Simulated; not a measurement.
## KCl (Fm-3m): the defect K interstitial

These are PBE, PAW (plane waves to 420 eV) values and carry that method's errors. A supercell of 64 sites (2×2×2 repeats of a cell of 8 atoms) was used; the energies come from a 2×2×2 shifted sampling of its zone. Site at the start: void with 4Cl4K nearest. Charged cells carry a point-charge image correction with potential alignment at far atoms. Dielectric constants: PBE linear response of the host. Host gap at this level: 5.05 eV. A cell of this size leaves errors of a few tenths of an eV. Levels are measured in PBE's own, too narrow, gap. Spin–orbit coupling is left out. Each state is the lowest found from its start.

Formation energies E_f are given with the Fermi level at the valence-band maximum. Chemical conditions: Cl-rich (Δμ(K) = -4.00 eV; only phases computed here count, gases as isolated molecules at 0 K); K-rich (Δμ(K) = 0.00 eV; only phases computed here count, gases as isolated molecules at 0 K). Reference phases: K: bcc K.

The name describes the start; the neighbours show where the atoms ended.

Charges with a result: +1, 0, −1. Others weren't obtained, and one of them could lie lower, also by skipping a charge.

| charge | moment (μB) | point group | largest move off a lattice site (Å) | neighbours of the last K atom of the defect at the end (Å) | image correction with alignment (eV) | E_f, Cl-rich (eV) | E_f, K-rich (eV) |
|---|---|---|---|---|---|---|---|
| +1 | not spin-polarised | Td | 0.49 | Cl 2.84, Cl 2.84, Cl 2.85, Cl 2.85 | 0.43 | 1.41 | -2.59 |
| 0* | quenched | – | 0.51 | Cl 2.86, Cl 2.86, Cl 2.86, Cl 2.86 | – | – | – |
| −1* | not spin-polarised | Td | 0.53 | Cl 2.88, Cl 2.88, Cl 2.88, Cl 2.88 | – | – | – |

* At this level the carrier isn't localised at the defect: at charge 0 electrons occupy the conduction band; at charge −1 electrons occupy the conduction band. Such a state is shallow or no state of the defect, and this cell gives it no level.

Point groups are those of the whole cell at tolerances of 0.03 and 0.1 Å ("near" where only the looser one holds); none is given for unsettled states.

Starting moments that weren't kept: charge 0 began with 1 μB and ended with 0.0.

Flagged in the runs: a strain field that reaches the edge of the cell.
